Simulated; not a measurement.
# Worked example: self-consistent single point of a (111) slab of SnS2 (cut from a parent of space group no. 164; 18 atoms in the cell)

Method of the run: PBE, PAW files (plane waves).

The input file:

Input:
```yaml
crystal:
  lattice:
    - [6.376820, 0.000000, 0.000000]
    - [3.188410, 6.507098, 0.000000]
    - [0.000000, 0.000000, 26.159200]
  atoms:
    - { symbol: Sn, position: [0.505340, 0.871995, 0.357377] }
    - { symbol: Sn, position: [0.045355, 0.791965, 0.424738] }
    - { symbol: Sn, position: [0.585370, 0.711935, 0.492098] }
    - { symbol: Sn, position: [0.125385, 0.631905, 0.559459] }
    - { symbol: Sn, position: [0.665400, 0.551876, 0.626820] }
    - { symbol: Sn, position: [0.205415, 0.471846, 0.694180] }
    - { symbol: S, position: [0.524056, 0.167896, 0.305820] }
    - { symbol: S, position: [0.946609, 0.656124, 0.341570] }
    - { symbol: S, position: [0.064071, 0.087866, 0.373180] }
    - { symbol: S, position: [0.486624, 0.576094, 0.408931] }
    - { symbol: S, position: [0.604086, 0.007836, 0.440545] }
    - { symbol: S, position: [0.026639, 0.496064, 0.476291] }
    - { symbol: S, position: [0.144101, 0.927806, 0.507905] }
    - { symbol: S, position: [0.566654, 0.416034, 0.543652] }
    - { symbol: S, position: [0.684116, 0.847776, 0.575266] }
    - { symbol: S, position: [0.106669, 0.336005, 0.611013] }
    - { symbol: S, position: [0.224131, 0.767747, 0.642627] }
    - { symbol: S, position: [0.646684, 0.255975, 0.678373] }
kpoints:
  mp_grid: { grid: [5, 4, 1] }
hamiltonian:
  xc: pbe
  pseudopotentials: { paw: { folder: ./paw }, kind: paw }
efield:
  axis: 3
  dipole_correction: true
scf:
  occupations: { method: cold, width: 0.05 eV }
output:
  forces: true
  eigenvalues: true
```

Output (repeated stretches shortened):

```
WARN basis.ecutwfc = 420 eV, the default
WARN dft: RAYON_NUM_THREADS=1 ignored (pool sized by the plan → 1); use --threads N
Pseudopotentials: kind: paw
Pseudopotential: Sn, paw, valence charge 14
Pseudopotential: S, paw, valence charge 6
Crystal: 18 atoms, lattice volume = 1085.465 Å³
Basis set: ecut = 420 eV, 21205 PW (Γ), exchange–correlation on 90×100×360 points (8 copies of the dense FFT grid, shifted against one another)
Bands: 96, of which v1, the nominal top of the filled ones, is band 78 counted from 1 (77 counted from 0)
Symmetry: 1 space group operations
Space group: P1 (ITA 1), of the structure as read, at distance tolerance 1.0e-4 Å
k-points: 11 of 20 (time reversal used)
Initial density: superposition of atomic densities (neutral atoms: chi_scale 0, normalization atom)
Initial wavefunctions: pseudopotential atomic-orbital guess
Eigensolver: davidson
Functional: x = pbe(κ = 0.804, μ = 0.2195149727645171), c = pbe(β = 0.06672455060314922)
SCF iter   1: F=—  HF=-46976.254158 eV  |F-HF|=—  |Δ(HF+E_count)|=         —  Δρ=2.83e-2  dr2=5.25e1  ethr=3.10e-3  p=0.000 e·Å  D=2.44e-7 V/Å  ΔV_dip=-0.00 eV  dr2_dipole=2.45e1  V_vac-E_F(+/−)=6.90/6.90 eV  ⟨swp⟩=8.0  Hψ=4821  notcnv=0  defer=21
all-band conjugate gradients solve this SCF's bands
efield: sawtooth ramp at fractional position 0.9500 (placed from the atoms, in the widest stretch of the axis that holds none …
preconditioner: auto → Resta (q_TF=auto, 1.975 Å⁻¹)
SCF iter   2: F=—  HF=-47220.164516 eV  |F-HF|=—  |Δ(HF+E_count)|=    2.44e2  S|Δr|=   6.82e-1  Δρ=1.22e-1  dr2=8.53e3  ethr=3.10e-3  p=4.913 e·Å  D=8.19e-1 V/Å  ΔV_dip=-21.42 eV  dr2_dipole=7.54e3  V_vac-E_F(+/−)=-4.17/17.26 eV  ⟨swp⟩=25.5  [...]
   [... lines left out ...]
SCF iter  22: F=—  HF=-46972.262093 eV  |F-HF|=—  |Δ(HF+E_count)|=   3.02e-8  S|Δr|=    0.00e0  Δρ=8.47e-6  dr2=3.21e-6  ethr=2.27e-9  p=0.232 e·Å  D=3.87e-2 V/Å  ΔV_dip=-1.01 eV  dr2_dipole=2.58e-7  V_vac-E_F(+/−)=5.47/6.48 eV  ⟨swp⟩=1.3  Hψ=954  [...]
SCF iter  23: F=—  HF=-46972.262093 eV  |F-HF|=—  |Δ(HF+E_count)|=   2.81e-8  S|Δr|=    0.00e0  Δρ=3.62e-6  dr2=6.01e-7  ethr=2.06e-9  p=0.232 e·Å  D=3.87e-2 V/Å  ΔV_dip=-1.01 eV  dr2_dipole=5.21e-9  V_vac-E_F(+/−)=5.47/6.48 eV  ⟨swp⟩=1.0  Hψ=933  [...]
SCF iter  24: F=—  HF=-46972.262093 eV  |F-HF|=—  |Δ(HF+E_count)|=   1.71e-9  S|Δr|=    0.00e0  Δρ=2.07e-6  dr2=1.65e-7  ethr=3.85e-10  p=0.232 e·Å  D=3.87e-2 V/Å  ΔV_dip=-1.01 eV  dr2_dipole=9.59e-9  V_vac-E_F(+/−)=5.47/6.48 eV  ⟨swp⟩=1.9  Hψ=1153  [...]
SCF iter  25: F=-46972.262093 eV  HF=-46972.262093 eV  |F-HF|=5.40e-9  |Δ(HF+E_count)|=   1.86e-8  S|Δr|=    0.00e0  Δρ=5.73e-7  dr2=7.10e-9  ethr=6.41e-11  p=0.232 e·Å  D=3.87e-2 V/Å  ΔV_dip=-1.01 eV  dr2_dipole=1.12e-10  V_vac-E_F(+/−)=5.47/6.48 [...]
SCF 1 converged in 25 iterations: F = -46972.262093 eV  dr2 = 7.10e-9
SCF converged after 25 iterations
Stability not checked (fill_not_monotonic)
Free energy (F): -46972.262093 eV
Harris-Foulkes:  -46972.262093 eV  (|F-HF|=5.40e-9)
Internal energy: -46972.255813 eV  (E = F + TS)
E sigma→0 (E₀):  -46972.259999 eV
Entropy (-TS):   -0.006280 eV (-0.349 meV/atom)
Fermi energy:    -1.170808 eV
Step filling:    the computed levels leave a gap of 0.0123 eV = 0.2 smearing widths
Dipole field:    D = 0.038718 V/Å  (p = 0.232257 e·Å, saw-weighted, corrected)
Work function:   Φ+ = 5.4685 eV   Φ− = 6.4813 eV
Levels:          The Fermi level and band energies are counted from a zero that moves with the ramp; work functions are not
--- Per-component energies (eV) ---
  E_band       = -1923.367184
  E_kinetic    = 2256.930581
  E_local      = -92737.386052  (includes V_loc(G=0)·N_el)
  E_nonlocal   = 1285.924287
  E_hartree    = 45398.421905
  E_xc         = -1805.549217
  E_vxc        = -1452.255636  (∫ρ·V_xc dr)
  E_paw        = -33529.385537  (= ΣΔE_a)
  E_vpaw       = -2071.814137  (= ΣTr[D̂ρ^β])
  E_aug_tail   = 0.001765  (compensation charges beyond the density's cutoff)
  E_efield     = 0.004496  (sawtooth field / dipole correction)
  E_vefield    = -1.607946  (∫n·V_field dr)
  E_ewald      = 32158.781959
  E_smearing   = -0.006280  (= −TS)
  E_closure    = -0.000000  (closes the sum)
  Σ components = -46972.262093   (vs F -46972.262093, Δ=0.00e0)
--- Forces (eV/Å), atoms counted from 1 ---
  atom   1  Sn     0.65306074     1.28123889     0.16640513
  atom   2  Sn    -0.03779384     0.30184987    -0.69714129
  atom   3  Sn    -0.04818316    -0.00873729    -0.28792083
  atom   4  Sn     0.17956526    -0.07090449    -0.34992862
   [... lines left out ...]
  atom  14  S      0.12285320    -0.04379314     0.02218916
  atom  15  S      0.09172954     0.26299339     0.64190923
  atom  16  S     -0.33398372     0.15411114    -0.06531665
  atom  17  S      0.28506708     0.47028465     0.24547919
  atom  18  S      0.25850236     1.03955723    -0.00646797
  max |Σ_I F_I| component: 4.02e-6 eV/Å
--- Band table (eV; the first three rows and the last of 11) ---
  k-point 0: bands = ["-22.6983", "-22.6247", "-22.6032", "-22.5971", "-22.5368", "-22.5272", "-22.5172", "-22.4807", "-22.4629", "-22.4495", "-22.4485", "-22.4420", "-22.3992", "-22.3940", "-22.3783", "-22.3351", "-22.2569", "-22.2481", "-22.2394", [...]
  k-point 1: bands = ["-22.6983", "-22.6247", "-22.6032", "-22.5971", "-22.5368", "-22.5272", "-22.5172", "-22.4807", "-22.4628", "-22.4495", "-22.4485", "-22.4420", "-22.3992", "-22.3940", "-22.3783", "-22.3351", "-22.2569", "-22.2481", "-22.2394", [...]
  k-point 2: bands = ["-22.6983", "-22.6247", "-22.6031", "-22.5971", "-22.5368", "-22.5272", "-22.5172", "-22.4807", "-22.4628", "-22.4495", "-22.4485", "-22.4420", "-22.3991", "-22.3940", "-22.3783", "-22.3351", "-22.2569", "-22.2481", "-22.2394", [...]
  k-point 10: bands = ["-22.7005", "-22.6271", "-22.6036", "-22.5964", "-22.5426", "-22.5263", "-22.5190", "-22.4764", "-22.4636", "-22.4497", "-22.4481", "-22.4393", "-22.3979", "-22.3939", "-22.3778", "-22.3377", "-22.2551", "-22.2461", [...]
```

The run converged in 25 iterations.

The starting cell comes from a database of computed structures (which also holds hypothetical and non-ambient phases and stackings), without a prior relaxation at this level. The slab is cut from that crystal, and its faces are unrelaxed. Its lattice was rescaled in the plane by a random factor within 2.5 % of one. Spin polarisation is off, though cut faces can carry moments; the computed levels leave a gap of only 0.012 eV on this k-mesh, less than the smearing width. Forces in this geometry exceed 1 eV/Å.

Cost on one core of a shared machine: roughly 2 min.
